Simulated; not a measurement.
Data:

```
CELL_PARAMETERS angstrom
      4.01083     0.00000     0.00000
      0.00000     4.01005     0.00000
      0.00000     0.00000    17.89713
ATOMIC_POSITIONS crystal
  Sn 0.75000 0.93513 0.41880
  S  0.25000 0.44863 0.43865
  S  0.75000 0.94863 0.56135
  Sn 0.25000 0.43513 0.58120
```

No spin polarisation.

The values are results of PBEsol-D3(BJ)/PAW, no spin-orbit coupling, earlier PAW set, not measurements. Γ-centred 8×8×1 mesh, Fermi–Dirac width 0.05 eV. The cell is a slab with vacuum along z.

Question: Predict the band gap.

Answer: The band gap is 1.23 eV. The relaxation stopped close to a square, non-polar layer, with forces of about 0.003 eV/Å still reducing the small Sn–S offset along y, so the polar distortion left in the cell is not a settled result.

Whether these cells are dynamically stable was not tested. The cell was made from SnS in the GeS type structure (space group Pnma, No. 62) by this change: a free-standing slab of 1 layer (4 atoms, 4 a layer) is cut normal to the stacking axis, with 15 Å of vacuum and the in-plane cell relaxed.
